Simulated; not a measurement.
**Band offsets of BaZrO3 against SrZrO3**

Offsets in eV, BaZrO3 less SrZrO3, by the potential line-up in superlattices of n layers of SrZrO3 and m of BaZrO3; cells without a usable line-up are left out; lattices are PBE's; HSE06 edges stand on the PBE line-up; where a layer carries a field, the mean of both interfaces. Materials are held in the type named, stable or not. Perovskites are untilted by symmetry; SrZrO3 is cubic, and BaZrO3 is strained in the plane to SrZrO3's lattice, which makes it tetragonal. "Left-cation" means that one BaO plane at an interface is swapped for SrO: that cell has five SrO and three BaO planes, and its interfaces are still SrO–ZrO2–BaO, as in the plain cells, so it differs from the plain 4/4 cell in layer thickness and not in the kind of interface.

Values marked by level come from PBE (plane waves to 420 eV, PAW); HSE06 (plane waves to 420 eV, PAW). Geometries and values that name no level are of the first. No spin–orbit coupling; PBE gaps are too small against experiment. HSE06 ran on meshes of its own (5×5×5); its edges and gaps are taken over the mesh and over extra points off it, mostly where PBE has its edges.

| type and plane | in-plane lattice | n/m | interfaces | ΔEv PBE | ΔEc PBE | ΔEv HSE06 | ΔEc HSE06 |
|---|---|---|---|---|---|---|---|
| (1) cubic perovskite (001) | SrZrO3 | 4/4 | left-cation | -0.12 | – | -0.13 | -0.30 |
| (2) cubic perovskite (001) | SrZrO3 | 4/4 | plain | -0.13 | – | -0.14 | -0.31 |
| (3) cubic perovskite (001) | SrZrO3 | 4/5 | plain | -0.14 | – | -0.15 | -0.32 |
